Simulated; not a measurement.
Input for La 10H (hchhhhhchh) (a stacking that need not occur in nature):

Input:
```yaml
crystal:
  lattice:
    - [3.735561373, -0.000000029, 0.0]
    - [-1.867780661, 3.235091061, 0.0]
    - [-0.000000001, 0.000000001, 30.500731076]
  atoms:
    - { symbol: La, position: [0.0, 0.0, 0.0] }
    - { symbol: La, position: [0.666666667, 1.333333333, 0.1] }
    - { symbol: La, position: [0.333333333, 0.666666667, 0.2] }
    - { symbol: La, position: [0.666666667, 1.333333333, 0.3] }
    - { symbol: La, position: [0.333333333, 0.666666667, 0.4] }
    - { symbol: La, position: [0.666666667, 1.333333333, 0.5] }
    - { symbol: La, position: [0.333333333, 0.666666667, 0.6] }
    - { symbol: La, position: [0.666666667, 1.333333333, 0.7] }
    - { symbol: La, position: [0.0, 0.0, 0.8] }
    - { symbol: La, position: [0.666666667, 1.333333333, 0.9] }
basis:
  ecutwfc: 420
  ecutrho_ratio: 4
  xc_grid: 2
kpoints:
  mp_grid: { grid: [21, 21, 2] }
hamiltonian:
  xc: pbe
  dispersion: none
  pseudopotentials: { kind: paw }
scf:
  n_extra_bands: 21
  occupations: { method: fermi_dirac, width: 0.05 }
output:
  forces: true
  stress: true
relax:
  f_tol: 0.01
  max_steps: 60
  cell: { stress_tol: 0.03 }
```

Level of theory: PBE (plane waves to 420 eV, PAW). Scalar-relativistic, without spin–orbit coupling. Its k-point mesh 21×21×2, Fermi–Dirac width 0.05 eV.

Question: Write the closing report of this run, without the band table and long remarks, to eight decimals at most.

Answer: 
```
SCF converged after 6 iterations
Free energy (F): -62500.858361 eV
Harris-Foulkes:  -62500.858361 eV  (|F-HF|=0.00e0)
Internal energy: -62500.703741 eV  (E = F + TS)
E sigma→0 (E₀):  -62500.781051 eV
Entropy (-TS):   -0.154620 eV (-15.462 meV/atom)
Fermi energy:    10.898728 eV
--- Per-component energies (eV) ---
  E_band       = -467.538100
  E_kinetic    = 1927.200034
  E_local      = -3378.775204  (includes V_loc(G=0)·N_el)
  E_nonlocal   = 946.332777
  E_hartree    = 1069.359510
  E_xc         = -1391.517428
  E_vxc        = -1473.315195  (∫ρ·V_xc dr)
  E_paw        = -54158.112743  (= ΣΔE_a)
  E_vpaw       = -627.699522  (= ΣTr[D̂ρ^β])
  E_aug_tail   = -0.000001  (compensation charges beyond the density's cutoff)
  E_ewald      = -7515.190685
  E_smearing   = -0.154620  (= −TS)
  E_closure    = 0.000000  (closes the sum)
  Σ components = -62500.858361   (vs F -62500.858361, Δ=0.00e0)
--- Forces (eV/Å), atoms counted from 1 ---
  atom   1  La     0.00000000    0.00000000    -0.00009992
  atom   2  La     0.00000000    0.00000000    -0.00049308
  atom   3  La    0.00000000     0.00000000     0.00062093
  atom   4  La    0.00000000     0.00000000     0.00023223
  atom   5  La     0.00000000    0.00000000     0.00000000
  atom   6  La     0.00000000    0.00000000    -0.00023223
  atom   7  La     0.00000000    0.00000000    -0.00062093
  atom   8  La    0.00000000     0.00000000     0.00049308
  atom   9  La    0.00000000     0.00000000     0.00009992
  atom  10  La     0.00000000    0.00000000     0.00000000
  max |Σ_I F_I| component: 2.02e-17 eV/Å
--- Stress (GPa, compression-positive) ---
       -0.001755       0.000000       0.000000
        0.000000      -0.001755      0.000000
        0.000000      0.000000      -0.006450
  P = ⅓ Tr σ = -0.0033 GPa (-0.033 kbar)
--- Relaxed structure (4 steps of the walk, 4 accepted, 1 SCFs on fresh bases) ---
  F+E_penalty+E_count = -62500.85836089 eV   max|allowed force component| = 6.209e-4 eV/Å   (the final SCF, on the basis selected at the relaxed cell)
  cell:  # Å, volume = 374.9574 Å³
    - [3.77354171, -2.95195432e-8, 0.0]
    - [-1.88677083, 3.26798300, 0.0]
    - [0.0, 0.0, 30.40556175]
  atoms:
    - { symbol: La, position: [0.0, 0.0, 0.00078477] }
    - { symbol: La, position: [0.66666667, 1.33333333, 0.09978183] }
    - { symbol: La, position: [0.33333333, 0.66666667, 0.19839204] }
    - { symbol: La, position: [0.66666667, 1.33333333, 0.29914671] }
    - { symbol: La, position: [0.33333333, 0.66666667, 0.40000000] }
    - { symbol: La, position: [0.66666667, 1.33333333, 0.50085329] }
    - { symbol: La, position: [0.33333333, 0.66666667, 0.60160796] }
    - { symbol: La, position: [0.66666667, 1.33333333, 0.70021817] }
    - { symbol: La, position: [0.0, 0.0, 0.79921523] }
    - { symbol: La, position: [0.66666667, 1.33333333, 0.90000000] }
```

Cost: roughly 19 core-minutes.
